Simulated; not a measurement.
SnSe2 under a change: isotropic strain −0.50 %

Consider SnSe₂ in the CdI2 type structure (space group P-3m1, No. 164; a = 3.840 Å, c = 6.007 Å; layered, stacked along the Cartesian z axis).

Now apply this change: every lattice vector is shortened by 0.50 %, atoms relaxed at fixed cell.

Calculations: DFT with PBE-D3(BJ), PAW potentials and a 420 eV plane-wave cutoff, spin-orbit coupling left out. Settings: 10×10×6 k-points, 0.05 eV Fermi–Dirac smearing.

- Volume per atom = 25.19 Å³ (base 25.57 Å³)
- Space group = P-3m1 (No. 164) (base P-3m1 (No. 164))
- Energy relative to the base (free energy F) = +0.7 meV/atom
- Pressure (mean of the normal stresses, compression positive) = 6.3 kbar (base 0.0 kbar)
- Band gap = 0.33 eV (base 0.36 eV)
- Gap character = indirect, K–Γ (79 % along) → k = (0, 0.400, 1/3) in the run's primitive reciprocal basis (base indirect, K–Γ (79 % along) → k = (0, 0.400, 1/3) in the run's primitive reciprocal basis)
- Smallest direct gap = 0.88 eV (base 0.82 eV)
- Mean gap deformation potential ΔEg/Δln V = +1.9 eV
- Width of the top valence band = 2.09 eV (base 1.99 eV)

No phonon test of stability was made.
